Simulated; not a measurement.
**Step by step: energy of one form of BP over another**

We look at the energy of one form of BP over another. The value is E(A) − E(B), in meV per atom.

A: BP (rock salt, Fm-3m), 2 atoms in the cell; this is a structure built by hand that this text hasn't matched to a measured one.
```xyz
2
Lattice="0.0000 2.1603 2.1603 2.1603 0.0000 2.1603 2.1603 2.1603 0.0000" Properties=species:S:1:pos:R:3 pbc="T T T"
B      0.0000     0.0000     0.0000
P      2.1603     2.1603     2.1603
```

B: BP (zinc blende, F-43m), 2 atoms in the cell. Conventional cell: a = 4.548 Å, b = 4.548 Å, c = 4.548 Å, α = 90.00°, β = 90.00°, γ = 90.00°.

Method: PAW, neutral cells at 0 K with nuclei at rest, on structures from PBE. The program runs with its PAW set soft_1. Other levels take these structures. The lattices are those relaxed with PBE, so at other levels the solids can be strained, which adds to the spread. A dispersion term (D3(BJ), or D4 for r2SCAN) was computed beside these levels and is taken off wherever the name lacks it. Space groups of crystals are read within 0.01 Å. No phonons were computed, so the higher form may be unstable once its symmetry is let go.

Total energies of the cells in eV, at zero smearing width. They compare only within one column; the weights balance every element.

```tsv
cell	atoms	weight	PBE	RPBE
A: BP (rock salt)	2	+1	-910.32467	-914.60631
B: BP (zinc blende)	2	−1	-912.44835	-916.75442
```

PBE: (-910.32467) − (-912.44835) = 2.124 eV; dividing by 2 atoms gives 1062 meV/atom.

RPBE: (-914.60631) − (-916.75442) = 2.148 eV; dividing by 2 atoms gives 1074 meV/atom.

What follows from the PBE value: Against the thermal energy at 300 K, k_BT = 25.9 meV, the difference of 1061.8 meV per atom is 41 k_BT. To turn the order at 1000 K, where k_BT = 86.2 meV, the higher one would need 12 k_B per atom more entropy.
